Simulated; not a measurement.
# AlB2-type ZrB2

Level of theory: r²SCAN (plane waves, PAW).

Settings: plane-wave cutoff 500 eV, 18×18×12 k mesh (along the axes of the cell as run), Fermi–Dirac smearing 0.05 eV, scalar-relativistic PAW data made under PBE.

Cell (relaxed at this level):

```cif
data_B2Zr
_chemical_formula_sum 'Zr1 B2'
_space_group_name_H-M_alt 'P6/mmm'
_space_group_IT_number 191
_space_group_name_Hall '-P 6 2'
_cell_length_a 3.16744
_cell_length_b 3.16744
_cell_length_c 3.55119
_cell_angle_alpha 90.000
_cell_angle_beta 90.000
_cell_angle_gamma 120.000
loop_
_atom_site_label
_atom_site_type_symbol
_atom_site_symmetry_multiplicity
_atom_site_Wyckoff_symbol
_atom_site_fract_x
_atom_site_fract_y
_atom_site_fract_z
_atom_site_occupancy
Zr1 Zr 1 a 0.00000 0.00000 0.00000 1
B1 B 2 d 0.33333 0.66667 0.50000 1
```

| Property | Value |
|---|---|
| band gap | none |

Spin–orbit coupling is not included.

Static lattice: no zero-point or thermal effects.

The program is an electronic-structure code.
